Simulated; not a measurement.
A self-consistent single point of BeO (P3m1, 4 atoms in the cell) with the unnamed code.

Level of theory: PBE (plane waves, PAW; the unnamed code).

The change in words: 1 x 1 x 1 supercell, one O atom moved by 0.02 angstrom along z. Reference geometry:
```xyz
4
Lattice="1.3459 -2.3313 0.0000 1.3459 2.3313 0.0000 0.0000 0.0000 4.3669" Properties=species:S:1:pos:R:3 pbc="T T T"
Be     1.3459    -0.7771     2.1834
Be     1.3459     0.7771     0.0000
O      1.3459    -0.7771     3.8341
O      1.3459     0.7771     1.6507
```

Reference input (self-consistent single point, DFT, PBE, plane waves, default PAW files): basis.ecutwfc = 420 eV; kpoints.mp_grid.grid = 10 10 6; hamiltonian.xc = pbe; hamiltonian.pseudopotentials = {kind: paw} (the program's default PAW files); scf.occupations.method = fermi_dirac; scf.occupations.width = 0.05 eV. This run's input differs from it in these lines:

Unnamed-code input:
```diff
@@ -10,3 +10,3 @@
     - { symbol: O, position: [0.666667, 0.333333, 0.878000] }
-    - { symbol: O, position: [0.333333, 0.666667, 0.378000] }
+    - { symbol: O, position: [0.333333, 0.666667, 0.382580] }
 basis:
```

The program printed (abridged):

```
SCF iter   1: F=—  HF=-1326.393566 eV  |F-HF|=—  |Δ(HF+E_count)|=         —  Δρ=6.98e-4  dr2=1.53e-5  ethr=1.77e-3  ⟨swp⟩=6.1  Hψ=5363  notcnv=0
all-band conjugate gradients solve this SCF's bands
preconditioner: auto → none
SCF iter   2: F=—  HF=-1326.393966 eV  |F-HF|=—  |Δ(HF+E_count)|=   3.99e-4  Δρ=3.97e-4  dr2=1.13e-5  ethr=9.56e-8  ⟨swp⟩=2.6  Hψ=2115  notcnv=0
SCF iter   3: F=—  HF=-1326.394126 eV  |F-HF|=—  |Δ(HF+E_count)|=   1.60e-4  Δρ=5.29e-4  dr2=5.44e-5  ethr=7.06e-8  ⟨swp⟩=2.0  Hψ=1440  notcnv=0
SCF iter   4: F=—  HF=-1326.394109 eV  |F-HF|=—  |Δ(HF+E_count)|=   1.64e-5  Δρ=9.82e-5  dr2=1.82e-6  ethr=7.06e-8  ⟨swp⟩=2.0  Hψ=1426  notcnv=0
SCF iter   5: F=—  HF=-1326.394109 eV  |F-HF|=—  |Δ(HF+E_count)|=   4.48e-7  Δρ=3.71e-5  dr2=2.80e-7  ethr=1.14e-8  ⟨swp⟩=2.0  Hψ=1295  notcnv=0
SCF iter   6: F=-1326.394109 eV  HF=-1326.394109 eV  |F-HF|=2.47e-9  |Δ(HF+E_count)|=   6.96e-8  Δρ=9.60e-6  dr2=1.48e-8  ethr=6.25e-10  ⟨swp⟩=2.8  Hψ=3170  notcnv=0
SCF 1 converged in 6 iterations: F = -1326.394109 eV  dr2 = 1.48e-8
Free energy (F): -1326.394109 eV
Internal energy: -1326.394109 eV  (E = F + TS)
E sigma→0 (E₀):  -1326.394109 eV
Fermi energy:    9.915356 eV
--- Forces (eV/Å), atoms counted from 1 ---
  atom   1  Be    -0.00000000     0.00000000     0.12962867
  atom   2  Be    -0.00000000     0.00000000     0.07517300
  atom   3  O      0.00000000    -0.00000000     0.20043951
  atom   4  O      0.00000000     0.00000000    -0.40524063
--- Stress (GPa, compression-positive) ---
        5.255074       0.000000      -0.000000
        0.000000       5.255074       0.000000
        0.000000       0.000000       4.947236
  P = ⅓ Tr σ = 5.1525 GPa (51.525 kbar)
  The stress holds the Pulay correction. Without it, at fixed plane waves, as pw.x and ABINIT print it: P = 4.2556 GPa
```

The run converged in 6 iterations. Against the reference run the free energy rises by 1.0 meV/atom, the pressure stays near 5.15 GPa while the zz stress (positive for compression) goes from 5.39 to 4.95 GPa, the largest force goes from 0.007 to 0.405 eV/Å and the gap on the mesh goes from 7.688 to 7.643 eV.

The starting cell has typed, rounded lattice constants, without a prior relaxation at this level. Its lattice was rescaled by up to half a per cent. For this run, on top of that: 1 x 1 x 1 supercell, one O atom moved by 0.02 angstrom along z. With a pressure of about 5 GPa the cell is away from its equilibrium volume at this level. The unnamed code's pressure includes its estimate of the finite-basis (Pulay) stress. Without the estimate this run gives 4.26 GPa.
